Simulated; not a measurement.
The parent structure is CsSnI3 in the cubic perovskite structure (space group Pm-3m, No. 221; a = 6.1304 Å). Axes: x, y, z lie along the cube axes.

Now apply this change: uniaxial stress, 0.5 GPa compression along x; all other stress components relax to zero.

Levels (PAW): PBEsol (420 eV, without spin-orbit coupling); r2SCAN (500 eV, no spin-orbit coupling); HSE06 (420 eV, no SOC).

One geometry, relaxed with PBEsol, under each level:

| level | band gap | pressure |
|---|---|---|
| PBEsol | zero | 0.2 GPa |
| r2SCAN | 0.16 eV | 1.0 GPa |
| HSE06 | [?] | – |

**Question.** Give the withheld HSE06 results.

**Answer.** 
- HSE06, band gap: 0.37 eV

Single points use the geometry relaxed with PBEsol. Their cutoffs differ, which shifts pressures a little. HSE06 gaps are upper bounds (no full band path). Spin-orbit coupling, missing from the scalar runs, can matter with I. Load acts through the strain it causes; cell and atoms are relaxed under it. Stability under load was not tested beyond the relaxation. The final runs are not spin-polarised. Many cubic perovskites are stable only at high temperature; tilts and polar distortions were not tested. Gaps under 0.05 eV, about the width of the smearing, are given as zero. A zero or small gap of CsSnI3 can be the functional's error rather than a property of the material.
